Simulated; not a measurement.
Subject: the energy of one form of W over another. The value is E(A) − E(B), in meV per atom.

A: W (Fd-3m), 6 atoms in the cell; this is a structure built by hand that this text hasn't matched to a measured one; spin state with PBE: run without spin, k-point mesh 12×12×12 on the run's own vectors.
```xyz
6
Lattice="0.0000 3.6953 3.6953 3.6953 0.0000 3.6953 3.6953 3.6953 0.0000" Properties=species:S:1:pos:R:3 pbc="T T T"
W      0.0000     0.0000     0.0000
W      1.8476     1.8476     1.8476
W      2.7715     4.6191     2.7715
W      2.7715     2.7715     4.6191
W      4.6191     2.7715     2.7715
W      4.6191     4.6191     4.6191
```

B: W (bcc, Im-3m), 1 atom in the cell; spin state with PBE: run without spin, k-point mesh 26×26×26 on the run's own vectors.
```
W
1.0
   -1.59192     1.59192     1.59192
    1.59192    -1.59192     1.59192
    1.59192     1.59192    -1.59192
W
1
Direct
  0.00000   0.00000   0.00000
```

Computed with an electronic-structure code (plane waves, PAW), its PAW set soft_1, cutoff 500 eV. The structures are at rest with PBE; other levels are single points on them. Neutral cells; Fermi-Dirac smearing of at most 0.10 eV in the solids, energies taken to zero width. The lattices are those relaxed with PBE, so at other levels the solids can be strained. A dispersion term (D3(BJ), or D4 for r2SCAN) was computed beside these levels and is taken off wherever the name lacks it. Static lattices, no vibrational contributions. The structures are the rest points that the relaxations reached, not proven lowest. Spin-orbit coupling is left out. No phonons were computed, so the higher form may be unstable once its symmetry is let go.

Give the value at the level r2SCAN.

504 meV/atom for A less B, so W (bcc, Im-3m) (B) lies lower.

The program is a quantum-chemistry and plane-wave code.
